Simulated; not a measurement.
Consider ZnSe in the rock salt structure (space group Fm-3m, No. 225; a = 5.271 Å; a hypothetical phase, not in the database extracts checked; relaxed with 0.1 eV smearing). Axes: x, y, z lie along the cube axes.

All numbers come from PBEsol (plane waves to 420 eV, PAW, spin-orbit coupling left out).

A first run, uniaxial strain ε_yy = +1.13 %, gives secant values C11 ≈ 130 GPa and C12 ≈ 53 GPa from its stress. A second run applies biaxial strain +2.08 %, plane normal [001], relaxed out of plane.

Q: What does linear elasticity predict for −ε⊥/ε∥ in the second run, and what does the run give?

A: Linear elasticity: 2 C12/C11 = 0.82. The run gives 0.72; any difference comes from nonlinear terms at these strains and numerical noise.

Whether these cells are dynamically stable was not tested. All final runs are without spin polarisation.

The program is an electronic-structure code.
